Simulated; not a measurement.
Abridged unnamed-code output:

```
Pseudopotential: Ti, paw, valence charge 12
Pseudopotential: O, paw, valence charge 6
Crystal: 6 atoms, lattice volume = 70.661 Å³
Basis set: ecut = 420 eV, 1365 PW (Γ), exchange–correlation on 80×80×80 points (8 copies of the dense FFT grid, shifted against one another)
Bands: 30, of which v1, the nominal top of the filled ones, is band 24 counted from 1 (23 counted from 0)
Symmetry: 16 space group operations
k-points: 59 of 512
Functional: x = pbe(κ = 0.804, μ = 0.2195149727645171), c = pbe(β = 0.06672455060314922), warm-up for x = pbe(κ = 0.804, μ = 0.2195149727645171) + 0.25 (exact …
SCF iter   1: F=—  HF=-7277.491166 eV  |F-HF|=—  |Δ(HF+E_count)|=         —  Δρ=3.39e-3  dr2=2.04e-3  ethr=1.77e-3  ⟨swp⟩=5.0  Hψ=7225  notcnv=0
SCF iter   2: F=-7277.494398 eV  HF=-7277.493682 eV  |F-HF|=7.16e-4  |Δ(HF+E_count)|=   2.52e-3  Δρ=1.58e-3  dr2=4.26e-4  ethr=4.25e-6  ⟨swp⟩=4.5  Hψ=5424  notcnv=0  defer=23
SCF 1 stopped early in 2 iterations: F = -7277.494398 eV  dr2 = 4.26e-4
Crystal: 6 atoms, lattice volume = 70.661 Å³
Functional: x = pbe(κ = 0.804, μ = 0.2195149727645171) + 0.25 (exact − pbe) at short range (hse, ω = 0.20786987370883472 Å⁻¹), c = pbe(β = 0.06672455060314922); HSE06 as pw.x's `hse` composes it (authors' and Libxc's form: `xc: wpbeh`)
SCF iter   1: F=—  HF=-7276.184730 eV  |F-HF|=—  |Δ(HF+E_count)|=         —  Δρ=3.32e-2  dr2=1.08e0  ethr=8.87e-6  ⟨swp⟩=6.0  Hψ=8328  notcnv=0
SCF iter   2: F=—  HF=-7276.052539 eV  |F-HF|=—  |Δ(HF+E_count)|=   1.32e-1  Δρ=3.36e-2  dr2=7.78e-1  ethr=8.87e-6  ⟨swp⟩=5.0  Hψ=8251  notcnv=0
SCF 2 stopped early in 6 iterations: F = -7275.936087 eV  dr2 = 3.07e-5
Crystal: 6 atoms, lattice volume = 70.661 Å³
SCF iter   1: F=—  HF=-7275.934894 eV  |F-HF|=—  |Δ(HF+E_count)|=         —  Δρ=2.06e-4  dr2=2.94e-5  ethr=2.17e-6  ⟨swp⟩=4.9  Hψ=4550  notcnv=0
SCF iter   2: F=—  HF=-7275.934888 eV  |F-HF|=—  |Δ(HF+E_count)|=   6.56e-6  Δρ=3.64e-5  dr2=1.04e-6  ethr=6.18e-10  ⟨swp⟩=4.0  Hψ=8774  notcnv=0
SCF 3 converged in 4 iterations: F = -7275.934893 eV  dr2 = 3.49e-8
Free energy (F): -7275.934893 eV
Internal energy: -7275.934893 eV  (E = F + TS)
E sigma→0 (E₀):  -7275.934893 eV
Fermi energy:    7.691856 eV
```

Problem. What was computed, and what are the main results?

Solution. TiO2, 6 atoms in the cell, with the unnamed code, HSE06, PAW, cutoff 420 eV, no spin-orbit coupling. The last SCF converged to F = -7275.934893 eV, or -1212.6558 eV per atom. The total energy compares only with runs of the same code, potentials and settings.

Single points use the geometry relaxed with PBEsol. HSE06 was sampled on its mesh, a few special points and the semilocal edge points, so its gap is an upper bound. The cells carry an imposed strain or load. Stability against distortions was not tested. The final runs are not spin-polarised. The cell was made from TiO$_{2}$ in the anatase structure (space group I4_1/amd, No. 141) by this change: uniaxial strain ε_zz = +4.11 %.
